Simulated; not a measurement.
An input (PBE (PAW; 420 eV plane waves; no spin-orbit coupling), earlier PAW set):

Input:
```yaml
crystal:
  lattice:
    - [3.8639697099, 0, 0]
    - [1.931984855, 3.3462959283, 0]
    - [0, 0, 16.5774590285]
  atoms:
    - { symbol: O, position: [0.6666666667, 0.1666666667, 0.4524215676] }
    - { symbol: Ce, position: [0.3333333333, -0.1666666667, 0.5] }
    - { symbol: O, position: [1, 0.5, 0.5475784324] }
basis: { ecutwfc: 420, ecutrho_ratio: 4, xc_grid: 2, fft_grid_basis: typed }
kpoints: { mp_grid: { grid: [10, 10, 1] } }
hamiltonian:
  xc: pbe
  dispersion: none
  pseudopotentials: { paw: { folder: ./paw }, kind: paw }
scf: { occupations: { method: fermi_dirac, width: 0.05 }, convergence: { dr2_threshold: 0.0000000003 } }
relax: { f_tol: 0.01, max_steps: 50 }
output: { forces: true, stress: true }
checkpoint: { write: state.ck, write_every: 1000 }
```

Problem. Which symmetry and how many k-points will the program report, and about how many plane waves at Γ?

Solution. Space group P-3m1 (ITA 164) with 12 operations, k-points 14 of 100, and 4219 plane waves at Γ.

No phonon test of stability was made. All final runs are without spin polarisation. The cell was made from CeO2 in the fluorite structure (space group Fm-3m, No. 225) by this change: a free-standing slab of 1 layer (3 atoms, 3 a layer) is cut normal to [111], with 15 Å of vacuum and the in-plane cell held at bulk.
